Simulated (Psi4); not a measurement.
Psi4 1.11, HF/def2-svp, scf_type pk: Au(Br)(NH3) ([NH3]->[Au][Br]), 6 atoms. The geometry is a generated start, not checked to be a minimum at this level.

```json
{
 "task": "energy",
 "method": "scf",
 "basis": "def2-svp",
 "memory": "7 GB",
 "e_convergence": "1e-08",
 "d_convergence": "1e-07",
 "guess": "auto, which took SAD (default)",
 "diis_max_vecs": "10 (default)",
 "scf_initial_accelerator": "adiis (default)",
 "effective_core_potentials": "those of the basis set, past Kr",
 "basis_functions": "93"
}
```

```xyz
6

Au    -0.4890     0.8052     0.8264
Br    -1.3934     2.3137     2.3730
N      0.3654    -0.6092    -0.6246
H      0.0699    -0.3789    -1.5670
H      0.0691    -1.5566    -0.4178
H      1.3780    -0.5742    -0.5899
```

The reference run uses exact four-centre integrals (scf_type = pk). Single runs; times are not shown.

Settings tried, all else as in the reference:
- scf_type = mem_df
- scf_type = dfdirj+snlink
- scf_type = dfdirj+cosx, cosx_radial_points_final = 75, cosx_spherical_points_final = 302
- scf_type = dfdirj+link
- scf_type = cd, cholesky_tolerance = 1e-05
- scf_type = cd, cholesky_tolerance = 0.0001 (default)
- scf_type = dfdirj+cosx, cosx_radial_points_final = 50, cosx_spherical_points_final = 194
- scf_type = dfdirj+cosx
- scf_type = cd, cholesky_tolerance = 1e-06
- scf_type = dfdirj+cosx, cosx_radial_points_final = 25, cosx_spherical_points_final = 50

Task: Which of these stay within 1.0 meV/atom in energy of the reference run?

Result: Within it: scf_type = dfdirj+cosx, cosx_radial_points_final = 75, cosx_spherical_points_final = 302; scf_type = cd, cholesky_tolerance = 1e-06; scf_type = dfdirj+link; scf_type = dfdirj+snlink; scf_type = cd, cholesky_tolerance = 1e-05; scf_type = dfdirj+cosx, cosx_radial_points_final = 25, cosx_spherical_points_final = 50; scf_type = mem_df. At the edge (between 0.75 and 1.33 times the tolerance): scf_type = dfdirj+cosx, cosx_radial_points_final = 50, cosx_spherical_points_final = 194. Outside: scf_type = cd, cholesky_tolerance = 0.0001 (default); scf_type = dfdirj+cosx.

| setting | energy against the reference |
|---|---|
| scf_type = dfdirj+cosx, cosx_radial_points_final = 75, cosx_spherical_points_final = 302 | −0.0042 meV/atom |
| scf_type = cd, cholesky_tolerance = 1e-06 | +0.15 meV/atom |
| scf_type = dfdirj+link | −0.26 meV/atom |
| scf_type = dfdirj+snlink | −0.31 meV/atom |
| scf_type = cd, cholesky_tolerance = 1e-05 | +0.43 meV/atom |
| scf_type = dfdirj+cosx, cosx_radial_points_final = 25, cosx_spherical_points_final = 50 | −0.44 meV/atom |
| scf_type = mem_df | +0.53 meV/atom |
| scf_type = dfdirj+cosx, cosx_radial_points_final = 50, cosx_spherical_points_final = 194 | −0.76 meV/atom |
| scf_type = cd, cholesky_tolerance = 0.0001 (default) | +6.7 meV/atom |
| scf_type = dfdirj+cosx | −13 meV/atom |

Total energies are compared; such shifts often cancel in part in energy differences. The DFDIRJ builders fit J, which adds its shift to that of exchange. Psi4 runs the final COSX grid once, on the density of the start grid. Where no final grid is named, COSX uses its default, which is finer than 25 radial and 50 spherical points and coarser than 50 and 194. The coarsest grid thus lands within the tolerance by chance cancellation of grid errors, not because it is accurate. No test of the SCF solution's stability was run. Also tried and not ranked: scf_type = direct (same energy as a listed run); scf_type = cd, cholesky_tolerance = 0.01 (possibly another state); scf_type = cd, cholesky_tolerance = 0.001 (possibly another state). The tolerance is a choice made for this comparison.
